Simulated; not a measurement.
The reference is a 10-atom supercell of CsPbI$_{3}$ in the cubic perovskite structure (space group Pm-3m, No. 221) at its relaxed geometry.

```
CsPbI3
1.0
    6.39047    -6.39047     0.00000
    0.00000     6.39047    -6.39047
    0.00000     6.39047     6.39047
Cs Pb I
2 2 6
Direct
  0.00000   0.00000   0.00000
  0.00000   0.50000   0.50000
  0.50000   0.25000   0.75000
  0.50000   0.75000   0.25000
  0.00000   0.00000   0.50000
  0.00000   0.50000   0.00000
  0.50000   0.50000   0.50000
  0.50000   0.00000   0.00000
  0.50000   0.00000   0.50000
  0.50000   0.50000   0.00000
```

Level of theory: PBE (PAW; 420 eV plane waves; spin-orbit coupling left out).

Before the change:

```
Property   Result
--------  -------
Pressure  0.0 GPa
```

Now apply this change: one Pb atom is replaced by Pt, atoms relaxed at fixed cell, starting from a slightly rattled geometry.

Tabulated Pauling electronegativity and covalent radius: Pb 2.33, 1.46 Å; Pt 2.28, 1.36 Å.

Task: Predict the new largest displacement of a host atom from its site in the perfect cell.

Result: The largest displacement of a host atom from its site in the perfect cell is 2.03 Å.

Task: Estimate the effect on the pressure.

Result: The pressure goes from zero to 0.3 GPa.

Task: Predict the new shift of the substituted atom off its lattice site.

Result: The shift of the substituted atom off its lattice site is 0.51 Å.

Other magnetic orders, which the real material may have, were not ruled out. In so small a cell the defect repeats every few ångströms: this is an ordered compound, not a dilute defect. Seeded moments were not kept for Pt on a Pb site. Many cubic perovskites are stable only at high temperature; tilts and polar distortions were not tested. The defect cell is spin-polarised and ends with 0.0 μB. This is not the structure that CsPbI3 has at room temperature and ambient pressure.
